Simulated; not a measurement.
The reference is K2S in the anti-fluorite structure (space group Fm-3m, No. 225; a = 7.462 Å). Axes: x, y, z lie along the cube axes.

Computed with PBE, no spin-orbit coupling.

For the base:

- Band gap = 2.32 eV
- Smallest direct gap = 2.50 eV

Perturbation: compressive biaxial strain of 0.50 % in the plane normal to [001], as in epitaxy on a mismatched substrate; the out-of-plane cell vector and the atoms relax.

Task: Predict the new band gap, out-of-plane strain, in-plane stress and smallest direct gap.

Result: The band gap goes up by 0.01 eV, from 2.32 eV to 2.33 eV; the out-of-plane strain comes out as +0.33 %; the mean in-plane stress (compression positive) amounts to +0.2 GPa; the smallest direct gap goes up by 0.02 eV, from 2.50 eV to 2.52 eV.

Whether these cells are dynamically stable was not tested.
